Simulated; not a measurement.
We consider 1T (CdI2-type) TiBr2 (cell taken from a computed entry), described by PBE-D4 (plane waves, PAW).

Numerical settings: plane-wave cutoff 500 eV, spin-polarised start, scalar-relativistic PAW data made under PBE.

Computed at the level's own relaxed cell.

Q: Predict the equilibrium volume per atom, equilibrium lattice constant a and lattice parameter c.

A: 
equilibrium volume per atom: 23.22 Å³/atom
equilibrium lattice constant a: 3.475 Å
lattice parameter c: 6.662 Å

Note: the magnetic order was assumed, not searched for or taken from measurement; the relaxation could not lower the start's symmetry, so the cell can be a saddle point above a distorted one.

The computed numbers hold no vibrational or temperature effects.
